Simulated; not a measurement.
Functionals compared on F on the 1x1 (100) surface of rock-salt TiC (cut with top plane C + Ti), one in a 2x2 cell, started at the site 'bridge C-Ti (span 2.2 Å)', in the program (plane waves, PAW). The structure was relaxed with PBE; the other rows are single points on it, each with its references at the same level. Cutoff 420 eV (500 eV for r2SCAN).

Set-up: 33 atoms, 6.6 Å thick at the start under the adsorbate (thin: gaps and levels are the slab's own); mesh 5x5x1; 0.1 eV smearing; dipole correction on; 16 atoms held, the rest relaxed; held to the start's symmetry, so lower structures may exist; no spin, no spin-orbit, no U, no dispersion correction. At the end it is bonded to Ti. In PBE it is, or lies within 0.03 eV of, the lowest of the starts that converged. These notes are the PBE run's. Adsorption energies are against ½ F2(g). A negative adsorption energy means that the adsorbate is more stable on the surface than in its reference.

```tsv
functional	adsorption energy (eV)	work function of the top face (eV)	change of the work function (eV)	rough cost of the single point
PBE	-2.83	6.13	1.68	–
RPBE	(withheld)	(withheld)	(withheld)	very roughly 80 core-seconds
r2SCAN	-3.08	6.28	1.77	around 2.4 core-minutes (rough)
```

Q: What belongs in the gaps?

A: 
- RPBE, adsorption energy (eV): -2.74
- RPBE, work function of the top face (eV): 5.99
- RPBE, change of the work function (eV): 1.70

The program is a code for electronic structure.
